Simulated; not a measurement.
The slab is beta-cristobalite SiO2(111) with single silanols, 2x2 cell, lowest Si atoms H-capped and held; cell 10.3 x 10.3 Å at 60°; in-plane lattice constant set by hand; about 7 Å thick over the host's atoms, 24 atoms held. Calculation: PBE-D3(BJ) (plane waves to 420 eV, PAW). Sampling: 1x1x1 k points. The slab states were run without spin polarisation. No spin-orbit coupling. Slab thickness, cell and mesh are as stated and are not converged limits. Each barrier is the saddle point's height over the relaxed start (climbing-image NEB, finished by a saddle search where needed); no vibrational corrections are included. A partial Hessian shows a single imaginary mode at the top, within the atoms moved. The ends were relaxed from one prepared geometry each.

Elementary step: TMI exchanges a ligand with a surface O-H group and alkane forms. Bonds to break: O(50)-H(51), In(a0)-C(a1). Bonds to form or keep: O(50)-In(a0), H(51)-C(a1).

Relaxed start, atoms near the reaction:

```
atom     x (Å)  y (Å)   z (Å)
------  ------  -----  ------
Si(9)    7.709  1.555   6.597
Si(12)   7.442  4.532   7.602
Si(13)  10.068  5.999   6.637
O(18)    9.219  1.184   7.048
O(28)   11.170  5.145   7.465
O(29)    5.996  5.251   7.478
O(34)    6.642  0.757   7.530
O(36)    7.501  3.174   6.714
O(41)    8.598  5.605   7.237
O(50)    7.681  4.126   9.202
H(51)    7.174  3.362   9.521
H(55)    9.282  8.396   9.552
In(a0)   8.321  5.427  11.208
C(a1)    7.188  4.060  12.478
H(a2)    7.576  3.037  12.397
H(a3)    7.264  4.366  13.530
H(a4)    6.126  4.066  12.200
C(a5)    7.287  7.258  10.541
H(a6)    6.236  7.129  10.834
H(a7)    7.671  8.174  11.010
H(a8)    7.352  7.340   9.447
C(a9)   10.479  5.211  10.940
H(a10)  11.005  5.297  11.898
H(a11)  10.616  4.198  10.538
H(a12)  10.850  5.969  10.240
```

Is there a barrier, and what are it and the reaction energy?

Barrier 0.65 eV forward and 1.39 eV back, reaction energy -0.74 eV.

How long are the bonds that change, at the top of the path?


```
pair          start (Å)  top (Å)  end (Å)
------------  ---------  -------  -------
O(50)-H(51)        0.97     1.18     2.83
O(50)-In(a0)       2.48     2.27     2.07
H(51)-C(a1)        3.04     1.48     1.10
In(a0)-C(a1)       2.18     2.43     4.54
```

Here TMI is trimethylindium. The cristobalite slab is an idealised model of a hydroxylated silica surface, not a relaxed bulk phase.
